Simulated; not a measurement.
This concerns the energy of cell A over Cu (fcc) and Al (fcc). Reaction: 27 Cu (fcc) + 21 Al (fcc) → cell A. The sign is products less reactants. The value is per atom of the right-hand side.

Cell A: a periodic stack of composition Al21Cu27, 5.65 g/cm³, strained in plane, with a, b and their angle held at those of Cu (fcc, Fm-3m); spin state with PBE: run without spin, k-point mesh 6×6×3.
```yaml
crystal:
  lattice:
    - [7.70007, 0.00000, 0.00000]
    - [3.85004, 6.66846, 0.00000]
    - [0.00000, 0.00000, 13.05463]
  atoms:
    - { symbol: Cu, position: [0.56337, 0.54368, 0.98869] }
    - { symbol: Cu, position: [0.78380, 0.43835, 0.14673] }
    - { symbol: Cu, position: [0.66667, 0.66667, 0.29435] }
    - { symbol: Cu, position: [0.55443, 0.20997, 0.00880] }
    - { symbol: Cu, position: [0.78231, 0.11090, 0.16160] }
    - { symbol: Cu, position: [0.65650, 0.33955, 0.32225] }
    - { symbol: Cu, position: [0.54368, 0.89295, 0.98869] }
    - { symbol: Cu, position: [0.77785, 0.78380, 0.14673] }
    - { symbol: Cu, position: [0.68069, 0.98577, 0.31996] }
    - { symbol: Cu, position: [0.23559, 0.55443, 0.00880] }
    - { symbol: Cu, position: [0.44649, 0.44451, 0.16477] }
    - { symbol: Cu, position: [0.33353, 0.68069, 0.31996] }
    - { symbol: Cu, position: [0.20997, 0.23559, 0.00880] }
    - { symbol: Cu, position: [0.44451, 0.10901, 0.16477] }
    - { symbol: Cu, position: [0.33333, 0.33333, 0.32941] }
    - { symbol: Cu, position: [0.21883, 0.89705, 0.98741] }
    - { symbol: Cu, position: [0.43835, 0.77785, 0.14673] }
    - { symbol: Cu, position: [0.33955, 0.00394, 0.32225] }
    - { symbol: Cu, position: [0.89295, 0.56337, 0.98869] }
    - { symbol: Cu, position: [0.10901, 0.44649, 0.16477] }
    - { symbol: Cu, position: [0.00394, 0.65650, 0.32225] }
    - { symbol: Cu, position: [0.88412, 0.21883, 0.98741] }
    - { symbol: Cu, position: [0.11090, 0.10679, 0.16160] }
    - { symbol: Cu, position: [0.98577, 0.33353, 0.31996] }
    - { symbol: Cu, position: [0.89705, 0.88412, 0.98741] }
    - { symbol: Cu, position: [0.10679, 0.78231, 0.16160] }
    - { symbol: Cu, position: [0.00000, 0.00000, 0.33171] }
    - { symbol: Al, position: [0.66667, 0.66667, 0.47873] }
    - { symbol: Al, position: [0.90079, 0.62046, 0.65622] }
    - { symbol: Al, position: [0.72284, 0.85737, 0.82649] }
    - { symbol: Al, position: [0.83268, 0.23786, 0.48763] }
    - { symbol: Al, position: [0.05815, 0.18813, 0.65743] }
    - { symbol: Al, position: [0.85737, 0.41979, 0.82649] }
    - { symbol: Al, position: [0.40102, 0.50280, 0.48546] }
    - { symbol: Al, position: [0.62046, 0.47875, 0.65622] }
    - { symbol: Al, position: [0.41979, 0.72284, 0.82649] }
    - { symbol: Al, position: [0.50280, 0.09617, 0.48546] }
    - { symbol: Al, position: [0.75372, 0.05815, 0.65743] }
    - { symbol: Al, position: [0.56677, 0.30615, 0.83324] }
    - { symbol: Al, position: [0.09617, 0.40102, 0.48546] }
    - { symbol: Al, position: [0.33333, 0.33333, 0.66113] }
    - { symbol: Al, position: [0.12709, 0.56677, 0.83324] }
    - { symbol: Al, position: [0.23786, 0.92946, 0.48763] }
    - { symbol: Al, position: [0.47875, 0.90079, 0.65622] }
    - { symbol: Al, position: [0.30615, 0.12709, 0.83324] }
    - { symbol: Al, position: [0.92946, 0.83268, 0.48763] }
    - { symbol: Al, position: [0.18813, 0.75372, 0.65743] }
    - { symbol: Al, position: [0.00000, 0.00000, 0.82506] }
```

Reference: Cu (fcc, Fm-3m), 9 atoms in the cell, the relaxed perfect crystal repeated, atoms not moved again; spin state with PBE: run without spin, k-point mesh 6×6×17 on the run's own vectors.

Reference: Al (fcc, Fm-3m), 1 atom in the cell, k-point mesh 26×26×26 on the run's own vectors. Conventional cell: a = 4.0416 Å, b = 4.0416 Å, c = 4.0416 Å, α = 90.00°, β = 90.00°, γ = 90.00°.

Plane-wave PAW calculations with the program, its default PAW set, cutoff 420 eV, 500 eV for r2SCAN. The structures are at rest with PBE, within the held lattices; other levels are single points on them. Neutral cells; Fermi-Dirac smearing of at most 0.10 eV in the solids, energies taken to zero width. The lattices are those relaxed with PBE or held as stated, so at other levels the solids can be strained, which adds to the spread. Larger cells are relaxed from a start prepared with the learned potential CHGNet, on a coarser mesh till forces fall under 0.03 eV/Å, which some starts already meet. A dispersion term (D3(BJ), or D4 for r2SCAN) was computed beside these levels and is taken off wherever the name lacks it. The PAW files were made for PBE and serve at the other functionals too. Space groups of crystals are read within 0.01 Å. Nuclei at rest; no vibrational terms. Cells are local rest points, mostly with their start's symmetry. No correction for cell size. Cell A has symmetry P3 within 0.02 Å and got no random move, so less symmetric positions, which may lie lower, weren't tried.

### Question
What is the computed value (r2SCAN)?

### Answer
-3 meV/atom, for 27 Cu (fcc) + 21 Al (fcc) → cell A.

### Question
List the value at the remaining levels and say how far they part.

### Answer
```tsv
Method	value (meV/atom)	less r2SCAN
PBE	-7	-4
```

The two levels part by 4 meV/atom, which is not small beside values of -7 and -3 meV/atom. Both give a slightly negative energy.
